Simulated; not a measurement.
Consider a (110) superlattice of 4 layers of GaAs and 2 of MgS (both in the zinc blende type), in-plane lattice that of GaAs; the cell holds Ga4As4Mg2S2 (MgS held in this type, which need not be the stable form); the substrate's cell, relaxed on its own mesh, departs from cubic by 0.1 %.

Calculation: PBE (plane waves to 420 eV, PAW). Spin–orbit coupling is left out; PBE gaps are too small against experiment. Its k-point mesh 8×6×3, Fermi–Dirac width 0.01 eV.

### Question
Predict its period and gap.

### Answer
- period = 12.16 Å
- in-plane lattice vector = 4.064 Å
- strain of bulk MgS held on this lattice, in plane and along the normal = +0.87 and +0.77 %, then -0.69 %
- PBE gap of the superlattice over the mesh and listed points off it = 0.71 eV
